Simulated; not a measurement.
## A computed series for Zn: response to strain

The reference is Zn in the hcp (Mg type) structure (space group P6_3/mmc, No. 194; a = 2.613 Å, c = 4.781 Å; relaxed with 0.1 eV smearing). Axes: x lies along a and z along c of the hexagonal cell.

Strains are applied to the cell and any free atomic positions relax.

Level of theory: PBEsol (PAW; 420 eV plane waves; no spin-orbit coupling).

Candidates:
(a) uniaxial strain ε_xx = −1.00 %
(b) uniaxial strain ε_xx = +2.50 %
(c) uniaxial strain ε_xx = +1.50 %
(d) uniaxial strain ε_xx = −3.00 %

Notes on the quantities. energy relative to the base: free energy F.

Problem. Order them by energy relative to the base, lowest first.

Solution. (a) uniaxial strain ε_xx = −1.00 % (+1.0 meV/atom), (c) uniaxial strain ε_xx = +1.50 % (+2.0 meV/atom), (b) uniaxial strain ε_xx = +2.50 % (+5.2 meV/atom), (d) uniaxial strain ε_xx = −3.00 % (+9.2 meV/atom)

No phonon test of stability was made.
